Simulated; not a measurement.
A thermal frame of Pt (fcc), cell Pt32, started from the crystal, held near 7 GPa [in the run: it stayed crystalline; mean temperature 272 K (target 300 K); density 21.08 g/cm³, volume +2 % from the start crystal's], from MD with PBE at 300 K. These are PBE (plane waves, PAW) values and carry that method's errors.

```json
{
  "plane_wave_cutoff": "420 eV",
  "k-points": "2x2x2 mesh shifted by half a step",
  "Fermi-Dirac width": "0.086 eV",
  "spin": "not polarised; no spin-orbit coupling"
}
```

A check of the k-sampling: on the last frame of the same run a denser mesh moved the PBE forces by 0.031 eV/Å rms, the static pressure by 0.38 GPa and the free energy by -3 meV/atom.

```
CELL_PARAMETERS angstrom
      7.89371     0.00000     0.00000
      0.00000     7.89371     0.00000
      0.00000     0.00000     7.89371
ATOMIC_POSITIONS crystal
  Pt 0.99209 0.01257 0.97931
  Pt 0.98607 0.25889 0.23061
  Pt 0.23671 0.00867 0.23726
  Pt 0.25103 0.25059 0.98527
  Pt 0.01001 0.99899 0.48901
  Pt 0.99709 0.24367 0.73710
  Pt 0.24601 0.98696 0.73710
  Pt 0.25511 0.25125 0.49512
  Pt 0.99252 0.50119 0.99330
  Pt 0.99227 0.74467 0.23360
  Pt 0.22953 0.49627 0.24649
  Pt 0.24749 0.75119 0.00074
  Pt 0.99684 0.48845 0.49346
  Pt 0.98964 0.73991 0.74709
  Pt 0.24794 0.50301 0.74108
  Pt 0.23864 0.74259 0.48450
  Pt 0.49680 0.99785 0.98729
  Pt 0.49735 0.25130 0.24456
  Pt 0.74637 0.00148 0.22414
  Pt 0.73603 0.24839 0.99308
  Pt 0.50565 0.98704 0.49208
  Pt 0.49194 0.24823 0.73396
  Pt 0.74120 0.99578 0.74284
  Pt 0.74335 0.24017 0.48763
  Pt 0.49544 0.49470 0.99411
  Pt 0.48841 0.74125 0.24774
  Pt 0.73958 0.50142 0.24006
  Pt 0.73407 0.74472 0.98303
  Pt 0.49931 0.48938 0.48578
  Pt 0.50277 0.73869 0.73543
  Pt 0.74564 0.48546 0.73382
  Pt 0.76103 0.74443 0.48465
```

Problem. Give the forces on atoms 2, 4, 7, 11, 14, 16, 17, 19, 20, 23, 24, 25, 26, 27, 28, 29 (eV/Å).

Solution. 
| atom | Fx Fy Fz |
|---|---|
| Pt2 | 0.420 -0.853 0.606 |
| Pt4 | -0.141 0.035 0.156 |
| Pt7 | 0.333 0.117 0.277 |
| Pt11 | 1.087 -0.150 -0.482 |
| Pt14 | 0.426 0.413 -0.219 |
| Pt16 | 0.420 0.273 0.540 |
| Pt17 | -0.835 -0.178 0.202 |
| Pt19 | 0.217 -0.642 1.114 |
| Pt20 | 0.132 0.368 -0.841 |
| Pt23 | 0.500 -0.090 -0.499 |
| Pt24 | 0.619 -0.277 0.000 |
| Pt25 | -0.485 0.282 -0.260 |
| Pt26 | 0.351 0.513 -0.333 |
| Pt27 | 0.432 -0.090 -0.042 |
| Pt28 | 0.594 0.074 0.631 |
| Pt29 | -0.265 0.984 0.370 |
